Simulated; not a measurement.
Pulling apart fcc Au on a (111) plane

A periodic column of 5 atoms of fcc Au on a (111) plane, 12.0 Å high with a cross-section of 7.48 Å², is opened rigidly by δ between two planes (Au and Au) that lie 2.40 Å apart in the crystal; no atom relaxes. E is the energy per area over the closed crystal. It reaches 1.47 J/m² at δ = 3.5 Å and 1.476 J/m² at 7 Å, which is taken as W, the work of separation into unrelaxed faces. Rose's binding relation, made for metals, has E = W·[1 - (1 + t)·exp(-t)] with t = δ/λ, so each row gives a t, and t should be a line through zero in δ. At large t a small error in W moves t much: 1 % in W is about 0.05 at t = 3. These are PBE (plane waves to 420 eV, PAW) values and carry that method's errors. All rows share a 16×16×4 k mesh and Fermi-Dirac smearing of 0.1 eV (energies taken to zero smearing), without spin polarisation or spin-orbit coupling.

```csv
δ (Å),t,E (J/m²)
0.30,0.68,0.220
0.45,1.01,0.397
0.60,1.34,0.574
0.80,1.79,0.787
1.00,2.23,0.964
1.70,?,?
```

### Question
Using a straight line, estimate the missing t at δ = 1.70 from the other rows, showing the fit.

### Answer
With u = δ - 0.63, the rows have u = -0.33000, -0.18000, -0.03000, 0.17000, 0.37000. Means: u 0, t 1.410. About the means, the sum of products is 0.68300 and the sum of squares of u is 0.30800; the slope is their ratio. Least squares gives t = 1.410 + 2.218·u. Residuals (row less fit): 0.002, -0.001, -0.003, 0.003, -0.001; standard error 0.003 (degrees of freedom: 3). The slope gives λ = 0.45 Å, and the line's value at δ = 0 is 0.01, where the relation has zero. The relation's largest opening stress is W/(e·λ) = 1.476/(2.718 × 0.45) × 10 = 12 GPa; the steepest step between computed openings has 12 GPa. At the withheld row, u = 1.07000, so t = 1.410 + 2.218 × 1.07000 = 3.783. The calculation gives 3.82, 0.037 above the prediction (1.2 % of the range of t in the table). The row lies outside the fitted rows, so this is an extrapolation.

 Openings of 0.15, 1.3, 2.2 and 2.8 Å were run too and aren't shown. Only series are tabulated where E rises all the way to W of 0.6 J/m² or more and the shown t lie near a line through zero, so the table doesn't show how often the relation holds.

In energy, the predicted t means E = 1.476 × [1 - (1 + 3.78)·exp(-3.78)] = 1.31 J/m², against 1.32 J/m² from the run.

Each row is one calculation, so residuals can be the form's limits or numerical noise.
